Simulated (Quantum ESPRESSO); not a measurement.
# Input and output of a self-consistent single point for GeF₂ (Pnma, 12 atoms in the cell) (Quantum ESPRESSO)

Method of the run: PBEsol, PseudoDojo standard norm-conserving (PBESOL) pseudopotentials (plane waves; Quantum ESPRESSO 7.5).

Input as run:

```fortran
&control
    calculation = 'scf',
    prefix = 'gef2',
    outdir = './tmp/',
    pseudo_dir = './',
    tprnfor = .true.,
    tstress = .true.,
/
&system
    ibrav = 0,
    celldm(1) = 16.0706863878,
    nat = 12,
    ntyp = 2,
    ecutwfc = 85,
    occupations = 'fixed',
    nbnd = 62,
/
&electrons
    conv_thr = 1.0d-9,
    mixing_beta = 0.7,
/
ATOMIC_SPECIES
Ge    72.6300  Ge.upf
F     18.9984  F.upf
CELL_PARAMETERS alat
   1.0000000000     0.0000000000     0.0000000000
   0.0000000000     0.6335580095     0.0000000000
   0.0000000000     0.0000000000     0.5235060954
ATOMIC_POSITIONS crystal
Ge    0.8867400000    0.7500000000    0.7432100000
Ge    0.1132600000    0.2500000000    0.2567900000
Ge    0.6132600000    0.2500000000    0.2432100000
Ge    0.3867400000    0.7500000000    0.7567900000
F     0.7213200000    0.7500000000    0.0204800000
F     0.2786800000    0.2500000000    0.9795200000
F     0.7786800000    0.2500000000    0.5204800000
F     0.2213200000    0.7500000000    0.4795200000
F     0.0000000000    0.5000000000    0.0000000000
F     0.5000000000    0.5000000000    0.5000000000
F     0.5000000000    0.0000000000    0.5000000000
F     0.0000000000    0.0000000000    0.0000000000
K_POINTS automatic
2 3 3  1 1 1
```

Log, with long lists cut:

```
     Message from routine setup:
     using ibrav=0 with symmetry is DISCOURAGED, use correct ibrav instead
     G-vector sticks info
     --------------------
     sticks:   dense  smooth     PW     G-vecs:    dense   smooth      PW
     Sum        4421    4421   1231               145749   145749   21273

     bravais-lattice index     =            0
     lattice parameter (alat)  =      16.0707  a.u.
     unit-cell volume          =    1376.6115 (a.u.)^3
     number of atoms/cell      =           12
     number of atomic types    =            2
     number of electrons       =       112.00
     number of Kohn-Sham states=           62
     kinetic-energy cutoff     =      85.0000  Ry
     charge density cutoff     =     340.0000  Ry
     scf convergence threshold =      1.0E-09
     mixing beta               =       0.7000
     number of iterations used =            8  plain     mixing
     Exchange-correlation= PBESOL
                           (   1   4  10   8   0   0   0)

     crystal axes: (cart. coord. in units of alat)
               a(1) = (   1.000000   0.000000   0.000000 )
               a(2) = (   0.000000   0.633558   0.000000 )
               a(3) = (   0.000000   0.000000   0.523506 )

     reciprocal axes: (cart. coord. in units 2 pi/alat)
               b(1) = (  1.000000  0.000000  0.000000 )
               b(2) = (  0.000000  1.578387  0.000000 )
               b(3) = (  0.000000  0.000000  1.910197 )

     ./Ge.upf
     Pseudo is Norm-conserving + core correction, Zval = 14.0
     Using radial grid of 1560 points,  6 beta functions with:

     ./F.upf
     Pseudo is Norm-conserving + core correction, Zval =  7.0
     Using radial grid of  832 points,  5 beta functions with:

     atomic species   valence    mass     pseudopotential
     Ge               14.00    72.63000     Ge( 1.00)
     F                 7.00    18.99840     F ( 1.00)

      8 Sym. Ops., with inversion, found ( 6 have fractional translation)

   Cartesian axes

     site n.     atom                  positions (alat units)
         1        Ge     tau(   1) = (   0.8867400   0.4751685   0.3890750  )
         2        Ge     tau(   2) = (   0.1132600   0.1583895   0.1344311  )
         3        Ge     tau(   3) = (   0.6132600   0.1583895   0.1273219  )
         4        Ge     tau(   4) = (   0.3867400   0.4751685   0.3961842  )
         5        F      tau(   5) = (   0.7213200   0.4751685   0.0107214  )
         6        F      tau(   6) = (   0.2786800   0.1583895   0.5127847  )
         7        F      tau(   7) = (   0.7786800   0.1583895   0.2724745  )
         8        F      tau(   8) = (   0.2213200   0.4751685   0.2510316  )
         9        F      tau(   9) = (   0.0000000   0.3167790   0.0000000  )
        10        F      tau(  10) = (   0.5000000   0.3167790   0.2617530  )
        11        F      tau(  11) = (   0.5000000   0.0000000   0.2617530  )
        12        F      tau(  12) = (   0.0000000   0.0000000   0.0000000  )

     number of k points=     4
                       cart. coord. in units 2pi/alat
        k(    1) = (   0.2500000   0.2630646   0.3183662), wk =   0.8888889
        k(    2) = (   0.2500000   0.2630646  -0.9550987), wk =   0.4444444
        k(    3) = (   0.2500000  -0.7891937   0.3183662), wk =   0.4444444
        k(    4) = (   0.2500000  -0.7891937  -0.9550987), wk =   0.2222222

     Dense  grid:   145749 G-vectors     FFT dimensions: (  96,  60,  50)

     Initial potential from superposition of free atoms

     starting charge     111.9969, renormalised to     112.0000

     Self-consistent Calculation

     iteration #  1     ecut=    85.00 Ry     beta= 0.70
     Davidson diagonalization with overlap
     ethr =  1.00E-02,  avg # of iterations =  2.0

     total energy              =   -1106.28353482 Ry
     estimated scf accuracy    <       1.43255991 Ry

     iteration #  2     ecut=    85.00 Ry     beta= 0.70
     Davidson diagonalization with overlap
     ethr =  1.28E-03,  avg # of iterations =  3.0

     total energy              =   -1106.63037450 Ry
     estimated scf accuracy    <       1.72653134 Ry

     iteration #  3     ecut=    85.00 Ry     beta= 0.70
     Davidson diagonalization with overlap
     ethr =  1.28E-03,  avg # of iterations =  2.0

     total energy              =   -1106.97225144 Ry
     estimated scf accuracy    <       0.01665382 Ry

   [... 6 blocks of this kind left out ...]

     iteration # 10     ecut=    85.00 Ry     beta= 0.70
     Davidson diagonalization with overlap
     ethr =  1.69E-10,  avg # of iterations =  2.8

     total energy              =   -1106.97871198 Ry
     estimated scf accuracy    <          8.5E-09 Ry

     iteration # 11     ecut=    85.00 Ry     beta= 0.70
     Davidson diagonalization with overlap
     ethr =  7.59E-12,  avg # of iterations =  2.2

     End of self-consistent calculation

          k = 0.2500 0.2631 0.3184 ( 18219 PWs)   bands (ev):

   -20.8996 -20.8990 -20.8546 -20.8466 -20.7713 -20.7549 -20.6498 -20.6478
   -20.5968 -20.5962 -20.5946 -20.5934 -20.5350 -20.5350 -20.5264 -20.5263
   -20.4832 -20.4821 -20.4813 -20.4809 -19.6964 -19.6274 -18.9542 -18.9391
   -18.5845 -18.5044 -18.4269 -18.4113  -5.6857  -5.6495  -3.6663  -3.3749
    -2.3444  -2.1101  -1.8383  -1.7241  -1.3096  -1.2840  -0.9017  -0.8093
    -0.7343  -0.6244  -0.3442  -0.1928  -0.0817   0.0344   0.1027   0.1657
     0.2237   0.2547   0.3491   0.4009   0.8668   1.2803   2.1393   2.2931
     6.8786   7.1770   7.5473   7.6982   8.4112   8.4770

          k = 0.2500 0.2631-0.9551 ( 18216 PWs)   bands (ev):

   -20.9009 -20.9009 -20.8532 -20.8532 -20.7637 -20.7637 -20.6486 -20.6486
   -20.5962 -20.5962 -20.5949 -20.5949 -20.5333 -20.5333 -20.5288 -20.5288
   -20.4811 -20.4811 -20.4803 -20.4803 -19.6527 -19.6527 -18.9417 -18.9417
   -18.5396 -18.5396 -18.4173 -18.4173  -5.7472  -5.7472  -3.5512  -3.5512
    -2.2769  -2.2769  -1.9007  -1.9007  -1.5774  -1.5774  -0.8187  -0.8187
    -0.6345  -0.6345  -0.2554  -0.2554  -0.0253  -0.0253   0.1343   0.1343
     0.3155   0.3155   0.3558   0.3558   1.3846   1.3846   2.3424   2.3424
     7.3594   7.3594   7.7473   7.7473   8.2583   8.2584

   [... 2 blocks of this kind left out ...]

     highest occupied, lowest unoccupied level (ev):     2.3424    6.8786

!    total energy              =   -1106.97871198 Ry
     estimated scf accuracy    <          6.9E-10 Ry

     The total energy is the sum of the following terms:
     one-electron contribution =    -623.99953503 Ry
     hartree contribution      =     375.35129517 Ry
     xc contribution           =    -258.77647071 Ry
     ewald contribution        =    -599.55400142 Ry

     convergence has been achieved in  11 iterations

     Forces acting on atoms (cartesian axes, Ry/au):

     atom    1 type  1   force =    -0.00419495   -0.00000000    0.03366585
     atom    2 type  1   force =     0.00419495    0.00000000   -0.03366585
     atom    3 type  1   force =     0.00419495    0.00000000    0.03366585
     atom    4 type  1   force =    -0.00419495    0.00000000   -0.03366585
     atom    5 type  2   force =     0.01372827    0.00000000   -0.01636507
     atom    6 type  2   force =    -0.01372827    0.00000000    0.01636507
     atom    7 type  2   force =    -0.01372827   -0.00000000   -0.01636507
     atom    8 type  2   force =     0.01372827    0.00000000    0.01636507
     atom    9 type  2   force =     0.00000000    0.00000000    0.00000000
     atom   10 type  2   force =     0.00000000    0.00000000    0.00000000
     atom   11 type  2   force =     0.00000000    0.00000000    0.00000000
     atom   12 type  2   force =     0.00000000   -0.00000000   -0.00000000

     Total force =     0.080181     Total SCF correction =     0.000046

          total   stress  (Ry/bohr**3)                   (kbar)     P=      -33.99
  -0.00023595   0.00000000   0.00000000          -34.71        0.00        0.00
   0.00000000  -0.00019887   0.00000000            0.00      -29.25        0.00
   0.00000000   0.00000000  -0.00025830            0.00        0.00      -38.00

   JOB DONE.
```

The run converged in 11 iterations.

The starting cell comes from a database of computed structures (which also holds hypothetical and non-ambient phases and stackings), without a prior relaxation at this level. Its lattice was rescaled by a random factor within 2.5 % of one. With a pressure of about -3 GPa the cell is away from its equilibrium volume at this level. The shifted mesh does not hold Γ, so a gap read on it misses any band edge there.

Cost on one core of a shared machine: roughly 2 min.
